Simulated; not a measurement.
Structures of equal composition on the (100) surface of fcc Cu: a layer of Cr in place of the second plane; a layer of Cr in place of the third plane. The slabs share one bottom face, and each structure is named by its start. These are constructed structures in small cells; real faces may alloy, dewet or reconstruct in larger ones, and not all known structures of the face are among them. Slabs of about 9 Å with all that they carry, Fermi-Dirac smearing of 0.1 eV. Bottom of the slabs: a bare face, its two planes held. Relaxed from the named starts with such symmetry as they have, on meshes of like density; energies extrapolated to zero smearing; no spin-orbit coupling, no U. Both runs started with a moment on Cr and lost it, so these are non-magnetic states. The 1x1 cell can't hold antiferromagnetic order within the Cr layer, which may lie lower and change the energy difference or the order.

These are PBE (plane waves to 420 eV, PAW) values and carry that method's errors.

Q: Rank these by energy per 1x1 cell (lowest first), as PBE gives it for these non-magnetic states.

A: a layer of Cr in place of the third plane (0.000 eV [spin start, no moment left on any site]), a layer of Cr in place of the second plane (0.107 eV [spin start, no moment left on any site])
